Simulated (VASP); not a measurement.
**La2O3: stress against strain**

La2O3 (a-type, P-3m1, 16.605 Å³/atom and stress up to 0.18 GPa in the relaxed cell, c along z) under an equal strain ε along x and y, with z held. PBE in VASP (plane waves, PAW), 600 eV, 10×10×6 Γ-centred mesh, Gaussian smearing 0.05 eV; ions are relaxed, or left where forces stay under 0.02 eV/Å, within the symmetry of each cell. Stress is positive for a compressed cell.

Here s stands for strain and y for stress xx.

| strain (%) | stress xx (GPa) |
|---|---|
| -1.50 | 5.01 |
| -1.00 | 3.21 |
| 0.00 | -0.11 |
| 1.00 | -3.10 |
| 1.50 | -4.47 |
| 3.00 | ? |

Taking a straight line for y over the 5 complete rows: Means: s 0, y 0.108. About the means, the sum of products is -20.530 and the sum of squares of s is 6.5000; the slope is their ratio. Least squares gives y = 0.108 - 3.1585·s. Residuals (row less fit): 0.164, -0.057, -0.218, -0.050, 0.160; standard error 0.188 (degrees of freedom: 3). The slope gives the elastic constants C11 + C12 = 316 ± 7 GPa (± standard error of the fit, which holds the terms cut off).

Q: What does the fit predict for y at s = 3.00, and how far is the calculated value from it?

A: y = 0.108 - 3.1585 × 3.0 = -9.367 GPa. The calculation gives -8.11 GPa, 1.257 GPa above the prediction (9.6 % of the range of y in the table). The row lies outside the fitted rows, so this is an extrapolation. From the scatter of the fitted rows alone, a prediction at this place has a standard error of 0.302 GPa, so the miss is 4.2 times that.

A polynomial of degree 2 through the 10 other runs of the series gives -8.06 there, so most of the miss is curvature that the fit leaves out. Rows are the converged runs of the series near zero and its far end, less any whose ions stayed unrelaxed beside relaxed ones; series whose fitted rows scatter by over a few per cent of the range, as at a crossing or softening among them, aren't shown in this form. Most that stay on the fit to the last digits aren't either.
